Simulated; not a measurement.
Surface energy of the (10-10) surface of hcp Tl in its 1x1 cell, outermost plane spacing 1.03 Å in the ideal cut, worked from total energies, which count from the potentials' own zero.

Calculation: PBE (plane waves to 420 eV, PAW).

Slab: 8 atoms, 10.3 Å thick at the start (thin: gaps and levels are the slab's own); k 11x7x1, smearing 0.1 eV, dipole-corrected; all atoms relaxed; held to the start's symmetry, so lower structures may exist; no spin, no spin-orbit, no U.

| quantity | value |
|---|---|
| slab, Tl8 | -91552.5971 eV |
| bulk cell, Tl2, on the slab's in-plane mesh | -22888.3055 eV |
| area of one face | 20.283 Å² |

Problem. What surface energy follows, as the mean over the slab's two faces?

Solution. the slab holds N = 4 bulk cells, so E(slab) − N·E(bulk) = 0.625 eV. Divided by 2A = 40.57 Å² this is 15.4 meV/Å², and with 1 eV/Å² = 16.02 J/m², γ = 0.25 J/m².
